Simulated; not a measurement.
Lattice parameter a (hexagonal setting) of LiGaO₂ (R-3m, No. 166, 4 atoms in the primitive rhombohedral cell; start mp-8002; another space group than a measured phase of this formula) at several levels of theory

No measured value is used here.

| level (code) | value (Å) |
|---|---|
| LDA | [?] |
| PBE | 2.947 |
| PBEsol | 2.913 |
| PBE-D3(BJ) | 2.921 |
| PBE-D4 | 2.924 |

### Question
Complete the blanks.

### Answer

- LDA, value (Å): 2.881

LDA, PBE, PBEsol, PBE-D3(BJ), PBE-D4: the relaxation could not lower the start's symmetry, so the cell can be a saddle point above a distorted one. The program's density-functional and Hartree–Fock values are scalar-relativistic unless marked +SOC, with PAW data made under PBE.

A start named mp-… is a Materials Project structure, which need not be a measured phase.
